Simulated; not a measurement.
Start of a relaxation of Co-slab on TiN(111), N-ended-slab (a run towards one local minimum of the spacing) (layers strained to one cell; started ferromagnetic):

```
CELL_PARAMETERS angstrom
      5.23937     0.00000     0.00000
     -2.61969     4.53743     0.00000
      0.00000     0.00000    32.89400
ATOMIC_POSITIONS crystal
  N  0.33333 0.33333 0.27361
  N  0.66667 0.00000 0.27361
  N  0.00000 0.66667 0.27361
  Ti 0.33333 0.00000 0.31064
  Ti 0.66667 0.66667 0.31064
  Ti 0.00000 0.33333 0.31064
  N  0.00000 0.00000 0.34767
  N  0.33333 0.66667 0.34767
  N  0.66667 0.33333 0.34767
  Ti 0.33333 0.33333 0.38471
  Ti 0.66667 0.00000 0.38471
  Ti 0.00000 0.66667 0.38471
  N  0.33333 0.00000 0.42174
  N  0.66667 0.66667 0.42174
  N  0.00000 0.33333 0.42174
  Ti 0.00000 0.00000 0.45878
  Ti 0.33333 0.66667 0.45878
  Ti 0.66667 0.33333 0.45878
  N  0.33333 0.33333 0.49581
  N  0.66667 0.00000 0.49581
  N  0.00000 0.66667 0.49581
  Co 0.00000 0.00000 0.54445
  Co 0.00000 0.50000 0.54445
  Co 0.50000 0.00000 0.54445
  Co 0.50000 0.50000 0.54445
  Co 0.83333 0.16667 0.60510
  Co 0.83333 0.66667 0.60510
  Co 0.33333 0.16667 0.60510
  Co 0.33333 0.66667 0.60510
  Co 0.00000 0.00000 0.66575
  Co 0.00000 0.50000 0.66575
  Co 0.50000 0.00000 0.66575
  Co 0.50000 0.50000 0.66575
  Co 0.83333 0.16667 0.72640
  Co 0.83333 0.66667 0.72640
  Co 0.33333 0.16667 0.72640
  Co 0.33333 0.66667 0.72640
```
Starting moments (μB, in the order of the record's atoms N N N Ti Ti Ti N N N Ti Ti Ti N N N Ti Ti Ti N N N Co Co Co Co Co Co Co Co Co Co Co Co Co Co Co Co): 0.0 0.0 0.0 0.0 0.0 0.0 0.0 0.0 0.0 0.0 0.0 0.0 0.0 0.0 0.0 0.0 0.0 0.0 0.0 0.0 0.0 1.7 1.7 1.7 1.7 1.7 1.7 1.7 1.7 1.7 1.7 1.7 1.7 1.7 1.7 1.7 1.7.

The numbers are results of PBE+D3(BJ) (plane waves to 420 eV, PAW), not measurements. Spin–orbit coupling is left out; the geometry lies near a switch of the D3 term's coordination numbers. Its k-point mesh 7×7×1, Fermi–Dirac width 0.05 eV. A dipole correction is on.

Held fixed: the whole cell; x and y of atoms 30, 31, 32, 33, 34, 35, 36, 37 are held; free forces relaxed under 0.02 eV/Å.

### Question
What does it relax into, and how much energy is released?

### Answer
The energy falls by 5.371 eV, and the end has space group P3, which the start had and the run cannot lower; the largest move of an atom within the cell is 0.386 Å (N2).

```
CELL_PARAMETERS angstrom
      5.23937     0.00000     0.00000
     -2.61969     4.53743     0.00000
      0.00000     0.00000    32.89400
ATOMIC_POSITIONS crystal
  N  0.33349 0.33351 0.28533
  N  0.66649 0.99998 0.28533
  N  0.00002 0.66651 0.28533
  Ti 0.33262 0.00004 0.30827
  Ti 0.66742 0.66738 0.30827
  Ti 0.99996 0.33258 0.30827
  N  0.00000 0.00000 0.35431
  N  0.33333 0.66667 0.35443
  N  0.66667 0.33333 0.35439
  Ti 0.33561 0.33552 0.38819
  Ti 0.66448 0.00008 0.38819
  Ti 0.99992 0.66439 0.38819
  N  0.33690 0.00031 0.42490
  N  0.66342 0.66310 0.42490
  N  0.99969 0.33658 0.42490
  Ti 0.00000 0.00000 0.46024
  Ti 0.33333 0.66667 0.46647
  Ti 0.66667 0.33333 0.46662
  N  0.31568 0.31481 0.49528
  N  0.68519 0.00087 0.49528
  N  0.99913 0.68432 0.49528
  Co 0.00000 0.00000 0.53791
  Co 0.00682 0.50976 0.54409
  Co 0.50294 0.99318 0.54409
  Co 0.49024 0.49706 0.54409
  Co 0.83707 0.16541 0.60034
  Co 0.83459 0.67166 0.60034
  Co 0.32834 0.16293 0.60034
  Co 0.33333 0.66667 0.60167
  Co 0.00000 0.00000 0.66053
  Co 0.00000 0.50000 0.66027
  Co 0.50000 0.00000 0.66027
  Co 0.50000 0.50000 0.66027
  Co 0.83333 0.16667 0.71728
  Co 0.83333 0.66667 0.71728
  Co 0.33333 0.16667 0.71728
  Co 0.33333 0.66667 0.71725
```
Starting moments (μB, in the order of the record's atoms N N N Ti Ti Ti N N N Ti Ti Ti N N N Ti Ti Ti N N N Co Co Co Co Co Co Co Co Co Co Co Co Co Co Co Co): 0.0 0.0 0.0 0.0 0.0 0.0 0.0 0.0 0.0 0.0 0.0 0.0 0.0 0.0 0.0 0.0 0.0 0.0 0.0 0.0 0.0 1.7 1.7 1.7 1.7 1.7 1.7 1.7 1.7 1.7 1.7 1.7 1.7 1.7 1.7 1.7 1.7.
